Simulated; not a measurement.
S on the Ti site in TiS2 (P-3m1) (start: the Ti site; 72-site cell, 4×3×3 shifted sampling), S-rich (Δμ(S) = 0.00 eV, Δμ(Ti) = -4.31 eV; only phases computed here count, Δμ(S) is counted from an isolated S8 molecule at 0 K, not from solid sulfur, and Δμ(Ti) from hcp Ti). These are PBE-D3(BJ), PAW (plane waves to 420 eV) values and carry that method's errors. In charge state 0 (not spin-polarised) the formation energy is 0.86 eV; the host wasn't quite at rest in this cell, which can make this value too low. The crystal has 1.85 × 10^22 Ti sites per cm³.

Task: Estimate the concentration at 1100 K in the dilute limit, with the chemical potentials held at the values above, leaving out vibrational entropy and degeneracy.

Result: kT = 0.0948 eV; c = N exp(−E_f / kT) = 1.85 × 10^22 × exp(−9.1) ≈ 2 × 10^18 cm^-3. An error of 0.2 eV in E_f moves this by a factor of 8. Real sulfur vapour at this temperature has a Δμ(S) well below 0, which raises E_f and makes the defect much rarer.
